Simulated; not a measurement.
## SnO: response to strain

Consider SnO (space group P4/nmm, No. 129; a = 3.7685 Å, c = 4.5571 Å; layered, stacked along the Cartesian z axis; relaxed with 0.1 eV smearing). Axes: x, y, z lie along a, b, c of the conventional cell.

Strains are applied to the cell and any free atomic positions relax; under biaxial strain the out-of-plane vector relaxes too.

All numbers come from plane-wave PAW DFT at the PBEsol-D3(BJ) level (unnamed code 420 eV), no SOC.

Task: Only one of these has a band gap. Which?
(A) biaxial strain +2.70 %, plane normal [001], relaxed out of plane
(B) uniaxial strain ε_yy = +1.24 %
(C) isotropic strain +3.43 %
(D) uniaxial strain ε_zz = −5.98 %

Result: C, isotropic strain +3.43 %. Computed: uniaxial strain ε_yy = +1.24 %: zero; biaxial strain +2.70 %, plane normal [001], relaxed out of plane: zero; isotropic strain +3.43 %: 0.30 eV; uniaxial strain ε_zz = −5.98 %: zero

Stability against distortions was not tested. The final runs are not spin-polarised. The zero or small gap of SnO can change with the level of theory.
